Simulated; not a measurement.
CdS, thickness series

Take CdS in the zinc blende structure (space group F-43m, No. 216; a = 5.927 Å) as the base. Axes: x, y, z lie along the cube axes.

Free-standing slabs (2 atom(s) a layer) normal to [110] with 15 Å of vacuum; in-plane cell held at bulk.

Method: PBE, no spin-orbit coupling.

Candidates:
(a) 1 layer
(b) 5 layers
(c) 4 layers
(d) 2 layers

For the base:

Band gap: 1.04 eV

### Question
Order them by band gap, highest first.

### Answer
(d) 2 layers (2.09 eV), (a) 1 layer (1.97 eV), (c) 4 layers (1.67 eV), (b) 5 layers (1.55 eV)

Stability against distortions was not tested.
